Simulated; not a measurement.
Take ScCuO$_{2}$ (space group P6_3/mmc, No. 194; a = 3.203 Å, c = 11.284 Å) as the base. Axes: x lies along a and z along c of the hexagonal cell.

It is then changed as follows: the cell is compressed by 0.83 % along y with no lateral relaxation; the atoms relax in the strained cell.

Levels (PAW): PBEsol (420 eV, scalar-relativistic without spin-orbit coupling); r2SCAN (500 eV, no spin-orbit coupling).

The geometry is relaxed with PBEsol.

- PBEsol smallest direct gap = 2.32 eV
- PBEsol band gap = 2.30 eV
- PBEsol pressure = 1.13 GPa

Question: How does going to r2SCAN change the smallest direct gap, band gap and pressure?

Answer: The smallest direct gap goes up by 0.256 eV, from 2.32 eV to 2.57 eV; the band gap goes up by 0.25 eV (2.30 eV → 2.55 eV); the pressure goes up by 2.47 GPa, from 1.13 GPa to 3.60 GPa.

Single points use the geometry relaxed with PBEsol. Their cutoffs differ, which shifts pressures a little. Whether these cells are dynamically stable was not tested. No Hubbard U is applied. All final runs are without spin polarisation.
